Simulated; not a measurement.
A computed series for Bi: element substitutions

The parent structure is Bi in the A7 type structure (space group R-3m, No. 166; a = 4.5216 Å, c = 12.0282 Å (hexagonal axes); layered).

Each row replaces one element on all its sites; cell and atoms are relaxed.

Computed with r2SCAN+rVV10, no spin-orbit coupling, earlier PAW set.

Before the change:

```
Quantity            Value
---------------  --------
Volume per atom  35.49 Å³
```

Question: The aim is a volume per atom between 10.05 Å³ and 10.89 Å³. Which of these changes reaches it?
A. Bi → Sb
B. Bi → Si
C. Bi → Ni

Answer: C, Bi → Ni. It gives 10.42 Å³; Bi → Sb gives 30.69 Å³; Bi → Si gives 16.08 Å³. Changes not listed may reach it too

The magnetic state is the one reached from the starting moments; the real material's order can differ, and small cells can't hold many antiferromagnetic ones. Stability against distortions was not tested. As relaxed here, Si is a hypothetical phase, not in the database extracts checked. Ni (to Fm-3m) and Si (to Pm-3m) changed shape or symmetry markedly on relaxing and may have left the parent's structure type.
